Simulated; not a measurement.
TiF4 on Si(100)-2x1:H with two OH

Model: Si(100) 2x1 dimer surface, one row of 4 dimers, 5 layers, bottom layer H-capped and fixed, every top atom capped by H; cell 7.7 x 15.3 Å; two neighbouring H replaced by OH; about 5 Å thick over the host's atoms, 24 atoms held; the lower dihydride is canted and the layers over it are shifted sideways by a few tenths of an Å, alike in all states. Calculation: PBE-D3(BJ) (plane waves to 420 eV, PAW). Sampling: 2x1x1 k points. The slab states were run without spin polarisation. No Hubbard U. Results hold for this slab, coverage and mesh. Each barrier is the saddle point's height over the relaxed start (climbing-image NEB, finished by a saddle search where needed); no vibrational corrections are included. The saddle order is not shown. The ends were relaxed from one prepared geometry each.

| step | adsorption (eV) | barrier (eV) | reaction energy (eV) | product desorption (eV) | outcome |
|---|---|---|---|---|---|
| TiF4, bound to one O-H group, takes the H of a neighbouring group, which it binds too | - | - | 0.04 | 0.69 | the path is no single step: it dips on the way, to +0.05 eV against the start (images of the band, not relaxed states; only the highest image climbs, so other tops are lower bounds), and its highest point lies 0.69 eV over the start, 0.69 eV over the lowest state before it and 0.64 eV over the lowest state after it; reaction energy between the relaxed ends +0.04 eV (the top comes from a saddle search, the energies along the path from an unfinished band) |
| the surface fragment of TiF4 exchanges a second ligand with a neighbouring O-H group, starting from the surface left by an earlier step (TiF4 exchanges a ligand with a surface O-H group and HF forms), after HF has left | - | - | 0.50 | 0.26 | the path holds the step and a further gradual relaxation: its top lies 0.55 eV over the relaxed start, the energy is near +0.11 eV before the rise, and the fully relaxed end lies at +0.50 eV (the top comes from a saddle search, the energies along the path from an unfinished band) |

Negative energies mean that energy is released. Adsorption energies are against the free molecule and the surface state that the step starts from.

Here TiF4 is the monomer.
